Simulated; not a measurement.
Levels about the gap of amorphous alumina (Al$_{48}$O$_{72}$) (120 atoms in a cell of 1355 Å³, 3.00 g/cm³; zone centre alone, so wide bands show as single levels with stretches between that a denser mesh fills), at the geometry that PBE relaxed, where it gives 0.0 GPa on a denser mesh. The participation number counts the atoms over which a state spreads; weights are charges in smoothed Voronoi cells. The levels come from a single point, so bond lengths are those of that geometry. Method of the levels: PBE, scalar-relativistic without spin-orbit coupling. Sampling: the zone centre alone; Fermi-Dirac width 0.02 eV; no spin polarisation. At PBE the levels at the filled edge of the gap are localised (band-tail or defect states), and the nearest spread-out levels lie 3.9 eV apart at the zone centre.

It comes from a melt-quench run on a machine-learned potential (CHGNet), relaxed afterwards by DFT. O atoms were pushed apart under 1.9 Å during the dynamics, to hinder bonds among them. The hot cell started wider than the set density and was brought back towards it in steps. It is the lowest in DFT energy of 4 quenches. It is a model cell: composition and starting density were chosen by hand, and all elements were melted together. No dispersion term was used. Its density started from a set value of 2.96 and ended at 3.00 g/cm³. The quench (nominally 140 K/ps over its main leg) was far faster than any real one, so the model tends to hold more defects than a real film. Values belong to this one cell and scatter from quench to quench. Volume and shape were free in the relaxation.

```
E - E(highest filled), eV  filling  participation number        largest on  weight O  weight Al
-------------------------  -------  --------------------  ----------------  --------  ---------
-0.52                       filled                  27.3   O, 3 neighbours      0.95       0.05
-0.44                       filled                  14.8   O, 3 neighbours      0.95       0.05
-0.42                       filled                  12.9   O, 2 neighbours      0.95       0.05
-0.26                       filled                   7.4   O, 3 neighbours      0.96       0.04
-0.20                       filled                   3.2   O, 3 neighbours      0.95       0.05
-0.08                       filled                   6.4   O, 3 neighbours      0.96       0.04
0.00                        filled                   3.8   O, 3 neighbours      0.95       0.05
3.34                         empty                 107.2  Al, 4 neighbours      0.60       0.40
4.93                         empty                  32.3  Al, 4 neighbours      0.59       0.41
5.12                         empty                  52.1   O, 3 neighbours      0.64       0.36
5.23                         empty                  46.6  Al, 4 neighbours      0.63       0.37
5.36                         empty                  67.0   O, 3 neighbours      0.63       0.37
5.45                         empty                  64.7  Al, 4 neighbours      0.64       0.36
5.53                         empty                  65.3   O, 3 neighbours      0.66       0.34
```

Most localised among these is the filled level at -0.20 eV, on a O atom, which has 3 neighbours (Al 1.76 Å, Al 1.93 Å, Al 1.99 Å).
